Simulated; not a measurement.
H on the 1x1 (001) surface of tetragonal WSi2 (cut with top plane Si), one in a 2x2 cell, energies for each (41.7 Å²). Energies are against ½ H2(g), without zero-point or thermal terms; each row is named by its start.

These are PBE (plane waves to 420 eV, PAW) values and carry that method's errors.

Model: 25-atom slab, 6.4 Å thick at the start under the adsorbate (thin: gaps and levels are the slab's own), 5x5x1 mesh, Fermi-Dirac 0.1 eV, dipole correction, 12 atoms held, the rest relaxed; each run with such symmetry as its start has; no spin, no spin-orbit, no U, no dispersion correction.

A negative adsorption energy means that the adsorbate is more stable on the surface than in its reference. Heights count from the host atoms within 0.3 Å of the top one.

```csv
starting site,E_ads (eV),height (Å),nearest host atom (Å),bonded to,Δ work function (eV),lateral drift (Å)
over W at depth 1.3 Å,0.12,0.52,W 1.78,W,0.02,0.0
top Si,-0.58,1.55,Si 1.50,Si,0.03,0.0
bridge Si-Si (span 3.2 Å),0.41,1.29,Si 1.81,2 Si,0.07,0.0
```
